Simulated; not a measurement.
**By hand: formation energy of the neutral Si_Al in AlN (wurtzite, P6₃mc)**

This concerns the formation energy of the neutral Si_Al in AlN (wurtzite, P6₃mc). Reaction: Si (diamond) + 96 AlN (wurtzite) → cell A + Al (fcc).

A: a supercell of 192 sites of AlN (wurtzite, P6₃mc) with Si on an Al site (4 N at 1.79 Å); an odd number of electrons; spin state with PBE: no moments.

Method: PAW, neutral cells at 0 K with nuclei at rest, on structures from PBE. The program runs with its PAW set soft_1. Larger cells are relaxed from a start prepared with the learned potential CHGNet, on a coarser mesh till forces fall under 0.03 eV/Å, which some starts already meet. A dispersion term (D3(BJ), or D4 for r2SCAN) was computed beside these levels and is taken off wherever the name lacks it. Space groups of crystals are read within 0.01 Å. Mesh and cell size may move defect energies by 0.1 eV or more. Si on an Al site is a donor: with no moment and no distortion to trap it, the odd electron spreads through the conduction band. No band-filling correction is made, so the energy lies above that of a dilute neutral donor, and the limit and share derived from it carry the same shift. The value holds for the reservoirs listed; other chemical potentials shift it.

Total energies of the cells in eV, at zero smearing width. They compare only within one column; the weights balance every element.

```csv
cell,atoms,weight,PBE
A: AlN:Si_Al,192,+1,-88824.21243
Al (fcc),1,+1,-537.50448
Si (diamond),2,−1/2,-1271.62301
AlN (wurtzite),192,−1,-88728.84449
```

PBE: (-88824.21243) + (-537.50448) − 1/2 × (-1271.62301) − (-88728.84449) = 2.939 eV.

What follows from the PBE value: The value above is the Al-rich limit, with Al (fcc) as reservoir. The host forms with -1.37 eV/atom at this level, so before it gives way to its other element Δμ(Al) can go down to -1.37 × 2 = -2.74 eV (Si₃N₄ narrows the range: it forms from Si (diamond) before the N-rich end is reached). The defect releases 1 Al, so the formal Al-poor limit, with Si still held at diamond's potential, is 2.94 + 1 × (-2.74) = 0.20 eV. It can't be reached in equilibrium, since Si₃N₄ lowers the potential of Si there and so raises the formation energy.

With the reservoirs of the reaction as written, and without entropy terms or charged states, the share of sites that hold the defect in equilibrium is exp(−2.94 eV/k_BT) = 1.5×10^-15 at 1000 K.
